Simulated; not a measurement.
We look at the formation energy of NbSi2 (P6₂22) from the elements. Reaction: 2 Si (diamond) + Nb (bcc) → NbSi2 (P6₂22). Negative: the products are lower in energy. The value is per atom of the solid.

NbSi2 (P6₂22), 9 atoms in the cell; spin state with PBE: run without spin, k-point mesh 12×12×6 on the run's own vectors.
```yaml
crystal:
  lattice:
    - [4.81212, 0.00000, 0.00000]
    - [-2.40606, 4.16742, 0.00000]
    - [0.00000, 0.00000, 6.61491]
  atoms:
    - { symbol: Nb, position: [0.00000, 0.50000, 0.16667] }
    - { symbol: Nb, position: [0.50000, 0.00000, 0.50000] }
    - { symbol: Nb, position: [0.50000, 0.50000, 0.83333] }
    - { symbol: Si, position: [0.84075, 0.68150, 0.50000] }
    - { symbol: Si, position: [0.15925, 0.84075, 0.83333] }
    - { symbol: Si, position: [0.31850, 0.15925, 0.16667] }
    - { symbol: Si, position: [0.15925, 0.31850, 0.50000] }
    - { symbol: Si, position: [0.84075, 0.15925, 0.83333] }
    - { symbol: Si, position: [0.68150, 0.84075, 0.16667] }
```

Si (diamond, Fd-3m), 2 atoms in the cell, k-point mesh 10×10×10 on the run's own vectors. Conventional cell: a = 5.470 Å, b = 5.470 Å, c = 5.470 Å, α = 90.00°, β = 90.00°, γ = 90.00°.

Nb (bcc, Im-3m), 1 atom in the cell; spin state with PBE: run without spin, k-point mesh 26×26×26 on the run's own vectors. Conventional cell: a = b = c = 3.3115 Å, α = β = γ = 90.00°.

All numbers come from an electronic-structure code, plane waves with PAW, the program's default PAW set, cutoff 500 eV for the r2SCAN energies and 420 eV for the PBE relaxations. The structures are at rest with PBE; other levels are single points on them. Neutral cells; Fermi-Dirac smearing of at most 0.10 eV in the solids, energies taken to zero width. The lattices are those relaxed with PBE, so at other levels the solids can be strained. A dispersion term (D3(BJ), or D4 for r2SCAN) was computed beside these levels and is taken off wherever the name lacks it. Nuclei at rest; no vibrational terms. No structure search was made; lower ones may exist.

Q: Predict the value from r2SCAN.

A: -0.53 eV/atom, for 2 Si (diamond) + Nb (bcc) → NbSi2 (P6₂22).
